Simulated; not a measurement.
Cell of (Sn)6/(InSb)8 zinc blende (110) superlattice on Sn (the substrate's cell is 0.1 % off cubic on its mesh, so the two in-plane strains differ), relaxed at this level with a, b, angles of the cell held:

```yaml
crystal:
  lattice:
    - [4.71039, 0.00000, 0.00000]
    - [0.00000, 6.65201, 0.00000]
    - [0.00000, 0.00000, 32.87067]
  atoms:
    - { symbol: Sn, position: [0.00000, 0.99421, 0.00134] }
    - { symbol: Sn, position: [0.50000, 0.24356, 0.99902] }
    - { symbol: Sn, position: [0.50000, 0.48261, 0.07182] }
    - { symbol: Sn, position: [0.00000, 0.73308, 0.07147] }
    - { symbol: Sn, position: [0.00000, 0.98552, 0.14277] }
    - { symbol: Sn, position: [0.50000, 0.23606, 0.14379] }
    - { symbol: Sn, position: [0.50000, 0.48552, 0.21542] }
    - { symbol: Sn, position: [0.00000, 0.73606, 0.21440] }
    - { symbol: Sn, position: [0.00000, 0.98261, 0.28637] }
    - { symbol: Sn, position: [0.50000, 0.23308, 0.28672] }
    - { symbol: Sn, position: [0.50000, 0.49421, 0.35685] }
    - { symbol: Sn, position: [0.00000, 0.74356, 0.35917] }
    - { symbol: In, position: [0.00000, 0.00369, 0.42836] }
    - { symbol: Sb, position: [0.50000, 0.25576, 0.43000] }
    - { symbol: In, position: [0.50000, 0.51371, 0.50087] }
    - { symbol: Sb, position: [0.00000, 0.76248, 0.50106] }
    - { symbol: In, position: [0.00000, 0.01055, 0.57259] }
    - { symbol: Sb, position: [0.50000, 0.25965, 0.57183] }
    - { symbol: In, position: [0.50000, 0.50996, 0.64321] }
    - { symbol: Sb, position: [0.00000, 0.75916, 0.64372] }
    - { symbol: In, position: [0.00000, 0.00996, 0.71498] }
    - { symbol: Sb, position: [0.50000, 0.25916, 0.71447] }
    - { symbol: In, position: [0.50000, 0.51055, 0.78560] }
    - { symbol: Sb, position: [0.00000, 0.75965, 0.78636] }
    - { symbol: In, position: [0.00000, 0.01371, 0.85732] }
    - { symbol: Sb, position: [0.50000, 0.26248, 0.85713] }
    - { symbol: In, position: [0.50000, 0.50369, 0.92983] }
    - { symbol: Sb, position: [0.00000, 0.75576, 0.92819] }
```

The numbers are results of PBE (plane waves to 420 eV, PAW), not measurements. No spin–orbit coupling. Its k-point mesh 7×5×1, Fermi–Dirac width 0.01 eV.

**Question.** Give the plane-averaged electrostatic potential energy of an electron along the normal (the smooth PAW potential), about its mean over the cell.

**Answer.** 
| z (Å) | V (eV) |
|---|---|
| 0.000 | 1.51 |
| 0.584 | -0.04 |
| 1.169 | 2.33 |
| 1.607 | 0.45 |
| 2.191 | 1.21 |
| 2.776 | 0.15 |
| 3.360 | 1.95 |
| 3.944 | 0.55 |
| 4.383 | 0.51 |
| 4.967 | 0.82 |
| 5.551 | 1.00 |
| 6.136 | 1.54 |
| 6.720 | 0.44 |
| 7.159 | 1.41 |
| 7.743 | 0.15 |
| 8.327 | 2.26 |
| 8.912 | -0.05 |
| 9.496 | 1.45 |
| 9.934 | -0.06 |
| 10.519 | 2.25 |
| 11.103 | 0.13 |
| 11.687 | 1.44 |
| 12.272 | 0.00 |
| 12.710 | 1.65 |
| 13.294 | 0.84 |
| 13.879 | -3.13 |
| 14.463 | -2.52 |
| 15.047 | 1.82 |
| 15.486 | 2.06 |
| 16.070 | -2.32 |
| 16.654 | -3.21 |
| 17.239 | 0.59 |
| 17.677 | 2.49 |
| 18.261 | -1.26 |
| 18.846 | -3.44 |
| 19.430 | -0.70 |
| 20.015 | 2.51 |
| 20.453 | -0.04 |
| 21.037 | -3.36 |
| 21.622 | -1.82 |
| 22.206 | 2.35 |
| 22.790 | 0.03 |
| 23.229 | -2.93 |
| 23.813 | -2.72 |
| 24.397 | 1.61 |
| 24.982 | 1.25 |
| 25.566 | -2.94 |
| 26.004 | -3.24 |
| 26.589 | 0.45 |
| 27.173 | 2.15 |
| 27.757 | -2.17 |
| 28.342 | -3.27 |
| 28.780 | -0.85 |
| 29.364 | 2.54 |
| 29.949 | -0.93 |
| 30.533 | -3.48 |
| 31.118 | -1.11 |
| 31.556 | 2.12 |
| 32.140 | 0.44 |
| 32.725 | 1.25 |
